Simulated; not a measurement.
**YN (model structure, started from the GeS type, Fm-3m, No. 225, 8 atoms in the cell)**

Calculation: PBE-D3(BJ) (PAW).

Numerical settings: plane-wave cutoff 520 eV, 4×10×10 k mesh (along the axes of the cell as run), Fermi–Dirac smearing 0.01 eV, scalar-relativistic PAW data made under PBE.

Cell (relaxed at this level):

```yaml
crystal:
  lattice:
    - [9.73792, 0.00000, 0.00000]
    - [0.00000, 3.44286, 0.00000]
    - [0.00000, 0.00000, 3.44287]
  atoms:
    - { symbol: Y, position: [0.12500, 0.25000, 0.25000] }
    - { symbol: Y, position: [0.37500, 0.75000, 0.75000] }
    - { symbol: Y, position: [0.87500, 0.75000, 0.75000] }
    - { symbol: Y, position: [0.62500, 0.25000, 0.25000] }
    - { symbol: N, position: [0.87500, 0.25000, 0.25000] }
    - { symbol: N, position: [0.62500, 0.75000, 0.75000] }
    - { symbol: N, position: [0.12500, 0.75000, 0.75000] }
    - { symbol: N, position: [0.37500, 0.25000, 0.25000] }
```

For YN (model structure, started from the GeS type, Fm-3m, No. 225, 8 atoms in the cell), the band gap comes out as 0.17 eV.

Spin–orbit coupling is not included.

Computed values are for the static lattice.

A model structure was made by putting elements into a prototype or built by hand; here it ended with the formula and space group of a phase in our tables.

The program is an electronic-structure code.
